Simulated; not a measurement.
Related cells compared by their band gap.

Cell A: BeSnN2 (Pna2₁), 16 atoms in the cell; this is a structure built by hand that this text hasn't matched to a measured one, k-point mesh 8×8×6 on the run's own vectors.
```xyz
16
Lattice="0.0000 0.0000 5.1025 5.4856 0.0000 0.0000 0.0000 6.2271 0.0000" Properties=species:S:1:pos:R:3 pbc="T T T"
Sn     3.3142     5.4675     5.0869
Sn     2.1714     0.7596     2.5356
Sn     4.9142     2.3539     2.5356
Sn     0.5714     3.8732     5.0869
Be     0.4131     0.7769    -0.0030
Be     5.0726     5.4502     2.5483
Be     2.3298     3.8904     2.5483
Be     3.1559     2.3367    -0.0030
N      3.3192     5.2968     2.0703
N      2.1664     0.9303     4.6216
N      4.9092     2.1833     4.6216
N      0.5764     4.0438     2.0703
N      3.0204     2.4935     1.7549
N      2.4652     3.7336     4.3062
N      5.2080     5.6070     4.3062
N      0.2776     0.6201     1.7549
```

Cell B: BeSnN2 (R-3m), 4 atoms in the cell; this is a structure built by hand that this text hasn't matched to a measured one, k-point mesh 14×14×14 on the run's own vectors.
```xyz
4
Lattice="-1.5200 2.6327 0.0000 -3.0399 0.0000 0.0000 -1.5200 0.8776 4.7880" Properties=species:S:1:pos:R:3 pbc="T T T"
Be    -3.0399     3.5102     4.7880
Sn    -3.0399     1.7551     2.3940
N     -4.5599     2.6327     3.6992
N     -1.5200     0.8776     1.0889
```

Computed with an electronic-structure code (plane waves, PAW), its PAW set soft_1, cutoff 420 eV, 500 eV for r2SCAN. The structures are at rest with PBE+D3(BJ); other levels are single points on them. HSE06 runs on coarser k-point meshes, which give the PBE gaps of the finer ones within 0.03 eV. Neutral cells; Fermi-Dirac smearing of at most 0.05 eV in the solids, energies taken to zero width. The lattices are those relaxed with PBE+D3(BJ), so at other levels the solids can be strained, which adds to the spread. Cells are local rest points, mostly with their start's symmetry. The runs are scalar-relativistic, without spin-orbit coupling. A dispersion term ran beside these levels; it doesn't touch the electrons. Gaps are highest filled to lowest empty Kohn-Sham level on the run's k-point mesh, states of defects and surfaces included; edges off the mesh make the true gap smaller, and under 0.08 eV counts as none; a gap is called direct where the least direct separation is within 0.02 eV of it.

### Question
What does PBE give for the band gap of each cell (eV)?

### Answer
| system | PBE |
|---|---|
| A | 1.35 (direct) |
| B | 1.63 (indirect) |

With PBE the value of B exceeds that of A by 0.28 eV.

### Question
How do the other levels compare?

### Answer
```json
[
 {"cell": "A", "r2SCAN": "1.72 (direct)", "HSE06": "2.48"},
 {"cell": "B", "r2SCAN": "2.14 (indirect)", "HSE06": "2.76"}
]
```

With r2SCAN the value of B exceeds that of A by 0.42 eV. With HSE06 the value of B exceeds that of A by 0.28 eV.

The program is a first-principles code.
